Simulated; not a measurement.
## Response to strain in Cu

The parent structure is Cu in the fcc (Cu type) structure (space group Fm-3m, No. 225; relaxed with 0.1 eV smearing).

```
CELL_PARAMETERS angstrom
      0.00000     1.78838     1.78838
      1.78838     0.00000     1.78838
      1.78838     1.78838     0.00000
ATOMIC_POSITIONS crystal
  Cu 0.00000 0.00000 0.00000
```

Cartesian axes are those of the cell as printed.

Strains are applied to the cell and any free atomic positions relax; under biaxial strain the out-of-plane vector relaxes too.

Level of theory: r2SCAN (PAW, no spin-orbit coupling).

Candidates:
(a) biaxial strain −0.83 %, plane normal [111], relaxed out of plane
(b) biaxial strain −1.67 %, plane normal [111], relaxed out of plane
(c) biaxial strain −1.25 %, plane normal [111], relaxed out of plane
(d) biaxial strain −0.42 %, plane normal [111], relaxed out of plane

Q: Order them by out-of-plane strain, lowest first.

A: (d) biaxial strain −0.42 %, plane normal [111], relaxed out of plane (+0.29 %), (a) biaxial strain −0.83 %, plane normal [111], relaxed out of plane (+0.58 %), (c) biaxial strain −1.25 %, plane normal [111], relaxed out of plane (+0.88 %), (b) biaxial strain −1.67 %, plane normal [111], relaxed out of plane (+1.18 %)

No phonon test of stability was made. All final runs are without spin polarisation.
